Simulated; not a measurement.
A computed series for ZnS: point defects

Consider a 24-atom supercell of ZnS in the zinc blende structure (space group F-43m, No. 216; a = 5.4434 Å) at its relaxed geometry.

One neutral defect a cell, atoms relaxed at fixed cell.

Level of theory: DFT with PBE, PAW potentials and a 420 eV plane-wave cutoff, no SOC.

```csv
case,pressure,gap of the supercell,total moment of the cell,largest displacement of a host atom from its site in the perfect cell
perfect supercell,0.0 GPa,2.02 eV,–,–
H interstitial (started 2.36 Å from the nearest host atom),0.4 GPa,0.67 eV,1.0 μB,0.04 Å
"Cu on a Zn site, symmetric start",-0.7 GPa,zero,0.5 μB,0.04 Å
S on a Zn site (antisite),1.2 GPa,1.20 eV,0.0 μB,0.18 Å
"Cd on a Zn site, symmetric start",1.6 GPa,1.96 eV,0.0 μB,0.18 Å
```

In so small a cell the defect repeats every few ångströms: this is an ordered compound, not a dilute defect. A case with no gap was solved on a k-mesh chosen for an insulator, which is coarse for it. Defects with a symmetric start kept the site's symmetry and may sit on a saddle; the others started slightly shaken. Starting moments died away, wholly or in part, for S on a Zn site (antisite) and Cd on a Zn site; for the antisite another magnetic solution may exist, while Cd on Zn is closed-shell like the host. The gap with the H interstitial joins edges of opposite spin (a spin-flip gap).
